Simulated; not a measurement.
Levels about the gap of amorphous silicon oxynitride (Si₃₀N₃₄O₉) (73 atoms in a cell of 839 Å³, 2.89 g/cm³; zone centre alone, so wide bands show as single levels with stretches between that a denser mesh fills), at the geometry that PBE relaxed, where it gives -0.9 GPa on a denser mesh. The participation number counts the atoms over which a state spreads; weights are charges in smoothed Voronoi cells. The levels come from a single point, so bond lengths are those of that geometry. Method of the levels: PBE, scalar-relativistic without spin-orbit coupling. Sampling: the zone centre alone; Fermi-Dirac width 0.02 eV; no spin polarisation. At PBE the highest filled level is strongly localised (a band-tail or defect state), and the lowest empty level, 1.75 eV above it at the zone centre, spreads over more atoms but is not fully extended either.

Preparation: random packing, a CHGNet melt and quench, and a DFT relaxation. O and N atoms were pushed apart under 1.9 Å during the dynamics, to hinder bonds among them. The hot cell started wider than the set density and was brought back towards it in steps. It is the lowest in DFT energy of 2 quenches. It is a model cell: composition and starting density were chosen by hand, and all elements were melted together. No dispersion term was used. Its density started from a set value of 2.89 and ended at 2.89 g/cm³. The quench (nominally 450 K/ps over its main leg) was far faster than any real one, so the model tends to hold more defects than a real film. One small periodic cell is one sample of the glass; other quenches scatter about these values. The volume was held where the preparation left it, at a PBE pressure of -0.9 GPa (tension). Stress components on the final sampling reach 7.2 GPa. Cycles of charging lowered its energy after that relaxation.

| E - E(highest filled), eV | filling | participation number | largest on | weight N | weight Si | weight O |
|---|---|---|---|---|---|---|
| -1.01 | filled | 27.2 | N, 3 neighbours | 0.79 | 0.10 | 0.10 |
| -0.95 | filled | 22.5 | N, 3 neighbours | 0.82 | 0.10 | 0.08 |
| -0.81 | filled | 11.5 | N, 2 neighbours | 0.83 | 0.11 | 0.06 |
| -0.74 | filled | 10.1 | N, 3 neighbours | 0.83 | 0.10 | 0.07 |
| -0.59 | filled | 6.4 | N, 2 neighbours | 0.86 | 0.12 | 0.02 |
| -0.49 | filled | 10.5 | N, 2 neighbours | 0.87 | 0.11 | 0.02 |
| 0.00 | filled | 3.7 | N, 2 neighbours | 0.87 | 0.11 | 0.02 |
| 1.75 | empty | 10.6 | Si, 3 neighbours | 0.41 | 0.54 | 0.06 |
| 2.39 | empty | 9.4 | Si, 4 neighbours | 0.40 | 0.57 | 0.03 |
| 2.74 | empty | 26.4 | Si, 4 neighbours | 0.44 | 0.51 | 0.05 |
| 3.30 | empty | 16.0 | Si, 3 neighbours | 0.44 | 0.52 | 0.04 |
| 3.40 | empty | 24.9 | Si, 4 neighbours | 0.39 | 0.53 | 0.09 |
| 3.62 | empty | 36.1 | Si, 4 neighbours | 0.37 | 0.54 | 0.09 |
| 3.72 | empty | 19.7 | Si, 4 neighbours | 0.40 | 0.54 | 0.06 |

Most localised among these is the filled level at +0.00 eV, on a N atom, which has 2 neighbours (Si 1.61 Å, Si 1.62 Å).
